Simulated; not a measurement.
Start from MnIr (space group P4/mmm, No. 123; ferromagnetic; relaxed with 0.1 eV smearing).

```xyz
2
Lattice="2.6235 0.0000 0.0000 0.0000 2.6235 0.0000 0.0000 0.0000 3.6147" Properties=species:S:1:pos:R:3 pbc="T T T"
Mn     1.3118     1.3118     1.8074
Ir     0.0000     0.0000     0.0000
```

Cartesian axes are those of the cell as printed.

Calculations: PBEsol (PAW; 420 eV plane waves; no SOC).

Before the change:

The magnetic state is ferromagnetic. The largest site moment is 1.15 μB.

The change: biaxial strain −1.02 %, plane normal [001], relaxed out of plane (Cartesian); in-plane vectors clamped, the third vector and the atoms free.

Q: Estimate the effect on the magnetic state, largest site moment and in-plane stress.

A: The magnetic state stays ferromagnetic; the largest site moment shrinks by 0.06 μB (1.15 μB → 1.09 μB); the mean in-plane stress (compression positive) amounts to +6.3 GPa.

Real MnIr of this structure is antiferromagnetic, with neighbouring Mn moments in each layer opposed. The cell here has only one Mn atom and can't hold that order, so the moments and stress are those of an imposed ferromagnetic state. Stability against distortions was not tested.
